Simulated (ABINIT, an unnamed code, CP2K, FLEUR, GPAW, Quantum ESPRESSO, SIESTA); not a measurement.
Code comparison for ZrSe₂ (P-3m1, 3 atoms in the cell)

Self-consistent single point.

```xyz
3
Lattice="3.7429 0.0000 0.0000 -1.8715 3.2415 0.0000 0.0000 0.0000 6.2854" Properties=species:S:1:pos:R:3 pbc="T T T"
Zr     0.0000     0.0000     0.0000
Se     1.8715     1.0805     4.7510
Se     0.0000     2.1610     1.5344
```

All programs got the same cell, k-point mesh and kind of occupations (in the unnamed code's words: kpoints.mp_grid.grid = 8 8 4; scf.occupations.method = fermi_dirac; scf.occupations.width = 0.0037 Ry); potentials, basis and cutoffs are each program's usual ones.

| code | model | pressure (GPa) | largest force (eV/Å) | gap on the mesh (eV) | k-points | cutoff |
|---|---|---|---|---|---|---|
| unnamed code | PBE, PAW files | 5.09 | 0.735 | 0.348 | 35 | default |
| Quantum ESPRESSO | PBE, PSlibrary ultrasoft (PBE) pseudopotentials | 5.20 | 0.766 | 0.339 | 35 | 55 Ry |
| FLEUR | PBE, all-electron FLAPW (FLEUR), scalar-relativistic valence | – | 0.761 | 0.346 | 35 | Kmax 4 1/bohr |
| ABINIT | PBE, norm-conserving pseudopotentials (PseudoDojo nc-sr-05 PBE standard) | 5.14 | 0.740 | 0.345 | 35 | 43 Ha |
| SIESTA | GGA PBE, numerical atomic orbitals DZP, PseudoDojo PBE standard norm-conserving potentials (rewritten from UPF to PSML) | 6.51 | 1.235 | 0.286 | 150 | grid 300 Ry |
| CP2K | PBE, GPW, DZVP-MOLOPT-SR-GTH basis, GTH-PBE potentials (GTH_POTENTIALS) | 5.29 | 0.777 | 0.368 | 132 | grid 500 Ry |
| GPAW | PBE, GPAW PAW datasets PBE (gpaw-data 1.0.1) | 4.79 | 0.709 | 0.349 | 35 | 550 eV |

A dash marks a value that a program does not give, or that is left out as unsure.

Gaps are read on the mesh.

The spread over the programs that give each value: pressure within 1.72 GPa; largest force within 0.526 eV/Å; gap on the mesh within 0.082 eV.

The starting cell comes from a database of computed structures (which also holds hypothetical and non-ambient phases and stackings), without a prior relaxation at this level. Its lattice was rescaled by a random factor within 2.5 % of one. On the unnamed code's run: In the base run, with a pressure of about 5 GPa the cell is away from its equilibrium volume at this level.

### Question
Why do the programs differ, and what cannot be compared?

### Answer
Differences of this kind can come from the potentials, where these differ, and from what each basis and cutoff leave unconverged. The valence holds different numbers of electrons (unnamed code 44, Quantum ESPRESSO 24, FLEUR 44, ABINIT 44, SIESTA 44, CP2K 24, GPAW 24). The zero of total energies and Fermi levels follows the potentials and each program's conventions, so they are not compared here. SIESTA and CP2K use small atom-centred bases, whose incompleteness enters pressures, forces and empty levels differently from a plane-wave cutoff. FLEUR treats all electrons, but the usual bases taken here (sphere radii, linearisation, local orbitals, empty states) were not tested for convergence, so the values are no reference for the others. The unnamed code's pressure is given at a fixed set of plane waves, as the other plane-wave codes print theirs. The unnamed code's smearing width was typed in Ry to four decimals, so it matches the others to a few per cent. The programs reduce the same mesh by symmetry to different extents, which changes the work and not the result.

Left out of this page: Elk (not drawn, or without a comparable value).

Keys are those of the unnamed code.
